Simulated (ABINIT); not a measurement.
Input and output of a self-consistent single point for Mo₃Si (Pm-3n, 8 atoms in the cell) (ABINIT).

Computed with PBE, norm-conserving pseudopotentials (PseudoDojo nc-sr-05 PBE standard) (plane waves; ABINIT).

The change in words: lattice scaled by 0.98. Reference geometry:
```
Mo3Si
1.0
    4.93890     0.00000     0.00000
    0.00000     4.93890     0.00000
    0.00000     0.00000     4.93890
Si Mo
2 6
Cartesian
  2.46945   2.46945   2.46945
  0.00000   0.00000   0.00000
  1.23473   0.00000   2.46945
  2.46945   1.23473   0.00000
  2.46945   3.70418   0.00000
  3.70418   0.00000   2.46945
  0.00000   2.46945   3.70418
  0.00000   2.46945   1.23473
```

Reference input (self-consistent single point, DFT, PBE, plane waves, norm-conserving pseudopotentials (PseudoDojo nc-sr-05 PBE standard)): pseudos = [Si.upf, Mo.upf]; ecut = 1088 eV; ixc = 11; occopt = 7; tsmear = 0.00734986 Ha; ngkpt = 5 5 5; nshiftk = 1; shiftk = 0 0 0; potentials = PseudoDojo nc-sr-05 PBE standard; nband = 58; kptopt = 1; nstep = 80. This run's input differs from it in these lines:

```diff
@@ -3,3 +3,3 @@
 pseudos "Si.upf, Mo.upf"
-acell 4.9389000000 4.9389000000 4.9389000000 Angstrom
+acell 4.8401220000 4.8401220000 4.8401220000 Angstrom
 rprim
```

Output (repeated stretches shortened):

```
--- !BeginCycle
solver: {iscf: 7, nstep: 80, nline: 4, wfoptalg: 0, }
tolerances: {tolvrs: 1.00E-11, }
...

     iter   Etot(hartree)      deltaE(h)  residm     vres2
 ETOT  1  -429.64626199383    -4.296E+02 1.113E-01 1.113E+03
 ETOT  2  -430.08523353352    -4.390E-01 3.592E-02 8.065E+02
 ETOT  3  -430.22427339230    -1.390E-01 1.536E-02 7.619E+00
 ETOT  4  -430.22616405362    -1.891E-03 9.344E-03 4.919E-01
 ETOT  5  -430.22631531347    -1.513E-04 5.233E-03 1.161E-03
   [... 7 lines left out ...]
 ETOT 13  -430.22632741300    -1.574E-10 4.902E-04 1.098E-09
 ETOT 14  -430.22632741302    -2.262E-11 4.151E-04 1.859E-10
 ETOT 15  -430.22632741300     2.086E-11 3.204E-04 1.727E-10
 ETOT 16  -430.22632741301    -1.478E-11 2.728E-04 4.887E-12
 At SCF step   16       vres2   =  4.89E-12 < tolvrs=  1.00E-11 =>converged.

 Cartesian components of stress tensor (hartree/bohr^3)
  sigma(1 1)= -3.63021485E-04  sigma(3 2)=  0.00000000E+00
  sigma(2 2)= -3.63021485E-04  sigma(3 1)=  0.00000000E+00
  sigma(3 3)= -3.63021485E-04  sigma(2 1)=  0.00000000E+00

 ----iterations are completed or convergence reached----

 reduced coordinates (array xred) for    8 atoms
       0.500000000000      0.500000000000      0.500000000000
       0.000000000000      0.000000000000      0.000000000000
       0.250000000000      0.000000000000      0.500000000000
       0.500000000000      0.250000000000      0.000000000000
       0.500000000000      0.750000000000      0.000000000000
       0.750000000000      0.000000000000      0.500000000000
   [... lines left out ...]
 Fermi (or HOMO) energy (hartree) =   0.61025   Average Vxc (hartree)=  -0.49168
   [... lines left out ...]
total_energy        : -4.30226327413014E+02
total_energy_eV     : -1.17070537419136E+04
band_energy         : -2.34923105482388E+01
...

-Cartesian components of stress tensor (GPa)         [Pressure=  1.0680E+01 GPa]
- sigma(1 1)= -1.06804590E+01  sigma(3 2)=  0.00000000E+00
- sigma(2 2)= -1.06804590E+01  sigma(3 1)=  0.00000000E+00
- sigma(3 3)= -1.06804590E+01  sigma(2 1)=  0.00000000E+00

 Calculation completed.
```

The run converged in 16 iterations. Against the reference run the free energy rises by 13.6 meV/atom and the pressure goes from -5.00 to 10.68 GPa.

The starting cell has typed, rounded lattice constants, without a prior relaxation at this level. Its lattice was rescaled by a random factor within 2.5 % of one. For this run, on top of that: lattice scaled by 0.98. Spin polarisation is off. With a pressure of about 11 GPa the cell is away from its equilibrium volume at this level.
